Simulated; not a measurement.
(Ga,In)As: Ga5In3As8

A 32-atom cell of (Ga,In)As started in the zinc blende structure, site fractions Ga 0.625, In 0.375, short-range order -0.02 among the nearest mixed sites (0 is random, a negative value favours unlike neighbours), space group P1 at the end.

The mixing enthalpy is taken against the end members in the zinc blende type, relaxed in the same cell and mesh.

Level of theory: PBE (plane waves to 420 eV, PAW). Spin–orbit coupling is left out; PBE gaps are too small against experiment. Its k-point mesh 3×3×3, Fermi–Dirac width 0.01 eV.

| Quantity | Result |
|---|---|
| volume per atom | 25.82 Å³ |
| As–Ga bonds (within 1.22 times the sum of covalent radii) | 2.507 Å on average, from 2.474 to 2.542 (40) |
| As–In bonds (within 1.22 times the sum of covalent radii) | 2.654 Å on average, from 2.637 to 2.680 (24) |
| mixing enthalpy per site of the mixed sublattice | 28 meV |
| departure of the mean lattice parameter from Vegard's line | under 0.15 %, inside the noise of the relaxations |
| PBE gap over the mesh and listed points off it | closed or nearly so |

```xyz
32
Lattice="-5.9189 5.9095 5.9088 5.9112 -5.9137 5.9053 5.9184 5.9132 -5.9130" Properties=species:S:1:pos:R:3 pbc="T T T"
Ga     5.9105     2.9515    -2.9851
In     5.8593     0.0267    -0.0289
Ga     5.9043    -3.0477     2.9778
In     2.9580     5.8841    -2.8894
Ga     0.0634    -0.0272    -0.0775
Ga     2.9412     2.9753    -0.0361
In     2.9559    -0.0262     2.9355
Ga     5.9223     3.0142     2.9730
In     2.9550    -2.9313     5.8815
Ga     0.0444     5.9396     0.0222
In    -0.0035     2.9796     2.9263
Ga     3.0013     5.9252     2.8843
Ga    -0.0680    -0.0308     5.9837
In     3.0003     2.9290     5.9266
Ga    -3.0048     5.9413     2.9691
Ga    -2.9908     2.9231     5.9420
As     1.3007    -1.4592     4.4369
As     7.3290     1.5523     1.5567
As     1.3768     4.3479    -1.4076
As    -1.4742     1.4891     4.5927
As     1.4897     1.4747     1.3129
As     4.4054     4.3981     1.4763
As     4.5942     1.4663     4.4121
As    -4.3875     4.4149     4.4300
As    -1.5014     4.6199     1.4737
As     1.4909     7.3917     1.4920
As     1.5848     4.5248     4.3582
As     4.4835    -4.5327     4.3730
As     1.4047     1.3976     7.4396
As     4.5988     4.4741    -4.4456
As     4.3378     1.5772    -1.5767
As     4.4474    -1.6544     1.4840
```
